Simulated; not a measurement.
Consider SbN in the rock salt structure (space group Fm-3m, No. 225; a = 4.923 Å; a hypothetical phase, not in the database extracts checked). Axes: x, y, z lie along the cube axes.

Level of theory: PBEsol (PAW; 420 eV plane waves; no spin-orbit coupling).

Base values:

The shortest interatomic distance comes out as 2.462 Å. The pressure is 0.0 GPa.

Modification: the cell is compressed by 5.62 % along y with no lateral relaxation, atoms relaxed at fixed cell.

Q: Estimate the effect on the energy relative to the base.

A: The energy increases by 47 meV/atom.

Q: What does the calculation give for the pressure after the change?

A: The pressure (mean of the normal stresses, compression positive) goes from zero to 10.5 GPa.

A case with no gap was solved on a k-mesh chosen for an insulator, which is coarse for it. The cells carry an imposed strain or load. Whether these cells are dynamically stable was not tested. All final runs are without spin polarisation.
